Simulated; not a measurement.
**C49 TiSi2 (0 1 0) on silicon (0 0 1), half a monolayer of S at both interfaces (film strained to the substrate, started from cuts of the bulks and a machine-learned relaxation)**

A periodic stack without vacuum, C49 TiSi2 (0 1 0) on silicon (0 0 1), half a monolayer of S at both interfaces (film strained to the substrate, started from cuts of the bulks and a machine-learned relaxation): substrate slab Si48, film Ti20Si40S4, surface cells [[2, 0], [2, 2]] and [[-1, 2], [-2, -1]], film strained by -3.3 and -2.5 %, outermost planes Si/Si and Si/Si as cut, which need not be the usual terminations and can put a slab off its formula.

The start was prepared with a machine-learned potential, and the result is one local minimum, with the in-plane cell held and forces under 0.04 eV/Å; the film can end far from its bulk form.

Method: PBE (plane waves to 420 eV, PAW). Spin–orbit coupling is left out; the runs are not spin-polarised; PBE gaps are too small against experiment. Its k-point mesh 4×4×1, Fermi–Dirac width 0.05 eV.

```
Quantity                                                                                   Result
--------------------------------------------------------------------------------  ---------------
interface area                                                                            59.8 Å²
period                                                                                    33.10 Å
gaps between the outermost planes at the two interfaces                           1.14 and 1.50 Å
Si–Si contacts across the interfaces within 1.22 times the sum of covalent radii   6, mean 2.41 Å
S–Si contacts across the interfaces within 1.22 times the sum of covalent radii    2, mean 2.24 Å
hole barrier (PBE)                                                                        0.13 eV
electron barrier (PBE)                                                                    0.48 eV
```

```
CELL_PARAMETERS angstrom
      7.73566     0.00004    -0.05889
      0.00008     7.73571     0.02832
      0.05967     1.73716    33.10212
ATOMIC_POSITIONS crystal
  Si 0.03921 0.94580 0.06312
  Si 0.55632 0.94105 0.06375
  Si 0.02275 0.47360 0.05920
  Si 0.54091 0.47072 0.05869
  Si 0.29777 0.86319 0.03190
  Si 0.80025 0.87620 0.02272
  Si 0.27926 0.55511 0.02503
  Si 0.77787 0.56884 0.01772
  Si 0.79178 0.18995 0.14157
  Si 0.29258 0.19228 0.14011
  Si 0.79447 0.68173 0.14793
  Si 0.29409 0.68262 0.14592
  Si 0.03821 0.20449 0.09862
  Si 0.54370 0.20216 0.09841
  Si 0.03925 0.69194 0.10649
  Si 0.54782 0.68788 0.10667
  Si 0.04557 0.92301 0.22487
  Si 0.54134 0.92118 0.22519
  Si 0.04789 0.41074 0.22767
  Si 0.54498 0.41102 0.22783
  Si 0.29251 0.93416 0.18306
  Si 0.79168 0.93296 0.18465
  Si 0.29582 0.42008 0.18571
  Si 0.79576 0.41882 0.18691
  Si 0.79731 0.13816 0.31029
  Si 0.29826 0.14001 0.31045
  Si 0.79812 0.65430 0.30639
  Si 0.29402 0.65305 0.30868
  Si 0.04739 0.15119 0.26918
  Si 0.54592 0.15040 0.26903
  Si 0.04784 0.66261 0.26574
  Si 0.54263 0.66125 0.26662
  Si 0.04703 0.86870 0.39635
  Si 0.55004 0.86894 0.39522
  Si 0.04473 0.37698 0.38778
  Si 0.55358 0.39122 0.38659
  Si 0.29652 0.88395 0.35379
  Si 0.79888 0.87728 0.35290
  Si 0.29701 0.38924 0.34803
  Si 0.79950 0.39387 0.34589
  Si 0.78346 0.20227 0.47366
  Si 0.29952 0.19985 0.45864
  Si 0.80641 0.51082 0.47078
  Si 0.30304 0.49602 0.47418
  Si 0.02891 0.12677 0.43264
  Si 0.55877 0.13481 0.42730
  Si 0.05647 0.59578 0.43460
  Si 0.54999 0.60260 0.43650
  Ti 0.43460 0.51473 0.90844
  Ti 0.81491 0.30066 0.90993
  Ti 0.20425 0.10247 0.91110
  Ti 0.60958 0.90290 0.90885
  Ti 0.00788 0.71428 0.90977
  Ti 0.71180 0.63625 0.78693
  Ti 0.11066 0.43711 0.78782
  Ti 0.50988 0.23634 0.78791
  Ti 0.91117 0.03664 0.78708
  Ti 0.31013 0.83720 0.78757
  Si 0.41032 0.54106 0.76941
  Si 0.81061 0.34068 0.76906
  Si 0.20994 0.14166 0.76882
  Si 0.61000 0.94098 0.76936
  Si 0.01067 0.74109 0.76939
  Si 0.73354 0.58972 0.94471
  Si 0.18601 0.51770 0.95796
  Si 0.50993 0.20829 0.92266
  Si 0.88085 0.95543 0.95457
  Si 0.30864 0.79717 0.92844
  Si 0.51500 0.72248 0.84801
  Si 0.91275 0.52153 0.85034
  Si 0.31048 0.32239 0.85023
  Si 0.71304 0.11932 0.84916
  Si 0.10941 0.92391 0.84909
  Si 0.61425 0.42073 0.84850
  Si 0.01046 0.22295 0.84948
  Si 0.41090 0.02063 0.84949
  Si 0.81245 0.82106 0.84899
  Si 0.21336 0.62313 0.84998
  Ti 0.50830 0.75692 0.70114
  Ti 0.90868 0.55706 0.70170
  Ti 0.30846 0.35701 0.70190
  Ti 0.70920 0.15705 0.70202
  Ti 0.10887 0.95732 0.70126
  Ti 0.59538 0.47411 0.57984
  Ti 0.00997 0.28880 0.58032
  Ti 0.42133 0.09258 0.57920
  Ti 0.80629 0.88423 0.57960
  Ti 0.19501 0.68464 0.57895
  Si 0.50535 0.78256 0.56794
  Si 0.86954 0.54653 0.54076
  Si 0.29524 0.40423 0.54613
  Si 0.72477 0.18780 0.54569
  Si 0.12105 0.02597 0.54975
  Si 0.60883 0.45312 0.71994
  Si 0.00919 0.25286 0.71937
  Si 0.40934 0.05213 0.71988
  Si 0.80906 0.85245 0.71998
  Si 0.20911 0.65298 0.72003
  Si 0.40496 0.57134 0.63967
  Si 0.80702 0.37072 0.63953
  Si 0.20979 0.17394 0.63941
  Si 0.60943 0.97236 0.64026
  Si 0.00591 0.77171 0.63934
  Si 0.70587 0.66980 0.63931
  Si 0.10670 0.47238 0.63952
  Si 0.50865 0.27151 0.64075
  Si 0.90809 0.07208 0.63925
  Si 0.30666 0.87329 0.63905
  S  0.99172 0.80762 0.52059
  S  0.34666 0.00713 0.50876
  S  0.01177 0.21639 0.96363
  S  0.38980 0.99242 0.97252
```
